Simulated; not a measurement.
# Hypothetical P6_422 BeS: pressure series

The parent structure is BeS (space group P6_422, No. 181; a hypothetical phase, not in the database extracts checked).

```
BeS
1.0
    3.45194     0.00000     0.00000
   -1.72597     2.98947     0.00000
    0.00000     0.00000     7.81166
Be S
3 3
Direct
  0.00000   0.50000   0.33333
  0.50000   0.50000   0.66667
  0.50000   0.00000   0.00000
  0.00000   0.50000   0.83333
  0.50000   0.50000   0.16667
  0.50000   0.00000   0.50000
```

Cell and atoms are relaxed at each pressure.

Calculations: unnamed code, PBE, PAW, cutoff 420 eV, no SOC.

Notes on the quantities. band gap: an upper bound: an edge found on the path is not a true extremum; the base alone; enthalpy: H = E + PV relative to the base's energy.

| case | band gap | enthalpy | volume per atom | c/a ratio |
|---|---|---|---|---|
| base | 2.67 eV | – | 13.44 Å³ | 2.263 |
| pressure 3 GPa | 2.62 eV | +0.25 eV/atom | … | … |
| pressure 5 GPa | 2.58 eV | +0.41 eV/atom | 12.83 Å³ | 2.266 |
| pressure 7.5 GPa | 2.53 eV | +0.61 eV/atom | 12.57 Å³ | 2.267 |
| pressure 10 GPa | 2.49 eV | +0.80 eV/atom | 12.34 Å³ | 2.268 |

### Question
Some entries are withheld; estimate them.

### Answer

- pressure 3 GPa, volume per atom: 13.06 Å³
- pressure 3 GPa, c/a ratio: 2.265

Load acts through the strain it causes; cell and atoms are relaxed under it. No phonon test of stability was made. Competing high-pressure phases were not computed. The base started in P3_121 and relaxed to P6_422 at this level.
